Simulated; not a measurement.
Start of a relaxation of TiB2(0001), Ti-ended-slab (7 atoms):

```xyz
7
Lattice="3.0200 0.0000 0.0000 -1.5100 2.6154 0.0000 0.0000 0.0000 24.4200" Properties=species:S:1:pos:R:3 pbc="T T T"
Ti     0.0000     0.0000     9.0000
Ti     0.0000     0.0000    12.2100
Ti     0.0000     0.0000    15.4200
B      0.0000     1.7436    10.6050
B      1.5100     0.8718    10.6050
B      0.0000     1.7436    13.8150
B      1.5100     0.8718    13.8150
```

Level of theory: PBE+D3(BJ) (plane waves to 420 eV, PAW). No spin–orbit coupling; the runs are not spin-polarised. Its k-point mesh 18×18×1, Fermi–Dirac width 0.05 eV.

Held fixed: cell quantities c, alpha, beta; free forces relaxed under 0.01 eV/Å.

Question: What does it relax into, and how much energy is released?

Answer: The energy falls by 0.092 eV, and the end has space group P6/mmm, which the start had and the run cannot lower.

```xyz
7
Lattice="2.9882 0.0000 0.0000 -1.4941 2.5879 0.0000 0.0000 0.0000 24.4200" Properties=species:S:1:pos:R:3 pbc="T T T"
Ti     0.0000     0.0000     9.0578
Ti     0.0000     0.0000    12.2100
Ti     0.0000     0.0000    15.3622
B      0.0000     1.7252    10.5981
B      1.4941     0.8626    10.5981
B      0.0000     1.7252    13.8219
B      1.4941     0.8626    13.8219
```
